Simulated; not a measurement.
Reference: BaSnO₃ (Pm-3m), PBEsol with spin-orbit coupling, rigid bands (plane waves, PAW); axes and stresses refer to this cell.

```
BaSnO3
1.0
    4.12190     0.00000     0.00000
    0.00000     4.12190     0.00000
    0.00000     0.00000     4.12190
Ba Sn O
1 1 3
Direct
  0.50000   0.50000   0.50000
  0.00000   0.00000   0.00000
  0.00000   0.50000   0.00000
  0.50000   0.00000   0.00000
  0.00000   0.00000   0.50000
```

The electron conductivity mass is 0.170 mₑ and the Seebeck coefficient, p-type 1e19 cm⁻³ comes out as 532 μV/K. The band gap is 0.86 eV.

Q: Change: biaxial stress xx = yy = -2 GPa (compression positive). What happens to electron conductivity mass, Seebeck coefficient, p-type 1e19 cm⁻³, band gap?

A: electron conductivity mass decreases to 0.163 mₑ; Seebeck coefficient, p-type 1e19 cm⁻³ moves little, to 530 μV/K; band gap drops to 0.74 eV.

Q: Change: uniaxial stress zz = -2 GPa (compression positive). What happens to electron conductivity mass, Seebeck coefficient, p-type 1e19 cm⁻³, band gap?

A: electron conductivity mass moves little, to 0.166 mₑ; Seebeck coefficient, p-type 1e19 cm⁻³ moves little, to 530 μV/K; band gap decreases to 0.80 eV.

Masses are for dilute carriers at 300 K, harmonic means over directions unless an axis is named. Seebeck coefficients are averages over directions, which can hide opposite shifts along and across the load, for the stated density at 300 K, with one relaxation time for all states and whether or not that doping can be reached. Stresses and pressures are the targets of the relaxation.  The structure type is held under load, also where the real crystal would transform.
